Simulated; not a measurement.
Take BP (space group P6_422, No. 181; a = 3.279 Å, c = 6.995 Å; a hypothetical phase, not in the database extracts checked) as the base.

(Cell as relaxed with PBE.)

Levels (PAW): PBE (420 eV, without spin-orbit coupling); PBEsol (420 eV, no spin-orbit coupling).

Each level relaxes its own structure.

```
base                      PBE    PBEsol
-------------------  --------  --------
volume per atom      10.86 Å³  10.64 Å³
lattice parameter a   3.279 Å   3.260 Å
band gap                 zero      zero
```

Modification: a hydrostatic pressure of 0.3 GPa.

```csv
quantity,PBE,PBEsol
lattice parameter a,3.277 Å,___
c/a ratio,2.134,___
```

### Question
Predict the PBEsol column.

### Answer

- lattice parameter a, PBEsol: 3.258 Å
- c/a ratio, PBEsol: 2.129

PBE's lattice parameter a lies 0.019 Å above PBEsol's (0.6 %); PBE's c/a ratio lies 0.0043 above PBEsol's. Neither level is exact; PBEsol is the comparison here, not a measurement.

A case with no gap was solved on a k-mesh chosen for an insulator, which is coarse for it. Load acts through the strain it causes; cell and atoms are relaxed under it. Stability against distortions was not tested. The base started in P3_121 and relaxed to P6_422 at this level. All final runs are without spin polarisation. Gaps under 0.05 eV, about the width of the smearing, are given as zero. A zero or small gap of BP can be the functional's error rather than a property of the material.
